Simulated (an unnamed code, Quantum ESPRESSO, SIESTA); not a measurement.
**One structure in several programs: InNi3N (Pm-3m, 5 atoms in the cell)**

Self-consistent single point.

```xyz
5
Lattice="3.8399 0.0000 0.0000 0.0000 3.8399 0.0000 0.0000 0.0000 3.8399" Properties=species:S:1:pos:R:3 pbc="T T T"
In     0.0000     0.0000     0.0000
Ni     1.9199     1.9199     0.0000
Ni     0.0000     1.9199     1.9199
Ni     1.9199     0.0000     1.9199
N      1.9199     1.9199     1.9199
```

All programs got the same cell, k-point mesh and kind of occupations (in the unnamed code's words: kpoints.mp_grid.grid = 9 9 9; scf.occupations.method = gaussian; scf.occupations.width = 0.0073 Ry); potentials, basis and cutoffs are each program's usual ones.

```
code                                                                                                                                 model  pressure (GPa)  k-points       cutoff
----------------  ------------------------------------------------------------------------------------------------------------------------  --------------  --------  -----------
unnamed                                                                                                LDA (PW92), PAW files made with PBE           -9.99        35      30.9 Ry
SIESTA            LDA PW92, numerical atomic orbitals DZP, PseudoDojo LDA standard norm-conserving potentials (rewritten from UPF to PSML)          -12.07       365  grid 300 Ry
Quantum ESPRESSO                                                                            LDA (PZ), PSlibrary PAW (LDA) pseudopotentials          -10.12        35        50 Ry
```

The spread over the programs that give each value: pressure within 2.08 GPa.

The starting cell comes from a database of computed structures (which also holds hypothetical and non-ambient phases and stackings), without a prior relaxation at this level. On the unnamed code's run: Spin polarisation is off, so a magnetic state, if there is one, cannot be reached. In the base run, with a pressure of about -10 GPa the cell is away from its equilibrium volume at this level.

Task: Why do the programs differ, and what cannot be compared?

Result: Differences of this kind can come from the potentials, where these differ, and from what each basis and cutoff leave unconverged. The valence holds different numbers of electrons (unnamed code 72, SIESTA 72, Quantum ESPRESSO 48). The zero of total energies and Fermi levels follows the potentials and each program's conventions, so they are not compared here. SIESTA uses small atom-centred bases, whose incompleteness enters pressures, forces and empty levels differently from a plane-wave cutoff. The unnamed code's pressure is given at a fixed set of plane waves, as the other plane-wave codes print theirs; with its correction for the finite basis it is -9.82 GPa. The unnamed code's smearing width was typed in Ry to four decimals, so it matches the others to a few per cent. The same LDA comes in different parametrisations, which differ slightly. The programs reduce the same mesh by symmetry to different extents, which changes the work and not the result. In the pressure, SIESTA (by 2.02) lies more than 1 GPa from the median of the plane-wave programs.

Left out of this page: ABINIT (with a known weakness of the program); GPAW, Elk and FLEUR (not drawn, or without a comparable value).

Keys are those of the unnamed code.
